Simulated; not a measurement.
The parent structure is TaC in the rock salt structure (space group Fm-3m, No. 225).

```yaml
crystal:
  lattice:
    - [0.00000, 2.23141, 2.23141]
    - [2.23141, 0.00000, 2.23141]
    - [2.23141, 2.23141, 0.00000]
  atoms:
    - { symbol: C, position: [0.00000, 0.00000, 0.00000] }
    - { symbol: Ta, position: [0.50000, 0.50000, 0.50000] }
```

The other end (x = 1) is WC in the rock salt structure (space group Fm-3m, No. 225; a model cell, its experimental status unchecked): 10.40 Å³/atom, gap zero; this end may not be an ambient phase.

Method: plane-wave PAW DFT at the r2SCAN level (unnamed code 500 eV), no spin-orbit coupling, earlier PAW set.

W replaces a fraction x of Ta; each row is one arrangement (x, atoms in the cell, starting space group or random), fully relaxed.

One change was made to it. Results:

The shortest interatomic distance falls by 0.067 Å, from 2.231 Å to 2.164 Å; the deviation of the volume from the linear (Vegard-type) interpolation amounts to -0.1 %.

**Question.** What was done to the base?
A) x(W) = 0.25, 8 atoms, Pmmm
B) x(W) = 0.75, 8 atoms, Pmmm
C) x(W) = 0.667, 6 atoms, I4/mmm

**Answer.** C, x(W) = 0.667, 6 atoms, I4/mmm. For comparison, the shortest interatomic distance in the other runs: x(W) = 0.25, 8 atoms, Pmmm gives 2.205 Å; x(W) = 0.75, 8 atoms, Pmmm gives 2.183 Å.

These are small ordered cells, not random alloys; other orderings at the same x differ. No phonon test of stability was made. All final runs are without spin polarisation. An odd electron count without spin: TaW2C3, TaC, Ta3WC4 and TaW3C4.
